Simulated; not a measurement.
GePd₂ (P-62m, No. 189; cell taken from a computed entry) was calculated with PBE (PAW).

Run with plane-wave cutoff 520 eV, scalar-relativistic PAW data made under PBE.

Computed at the level's own relaxed cell.

Question: Predict the lattice constant a and c axis length.

Answer: 
lattice constant a: 6.773 Å
c axis length: 3.493 Å

Note: the relaxation could not lower the start's symmetry, so the cell can be a saddle point above a distorted one.

Static lattice: no zero-point or thermal effects.

The result took about 14 core-minutes (a rough figure).
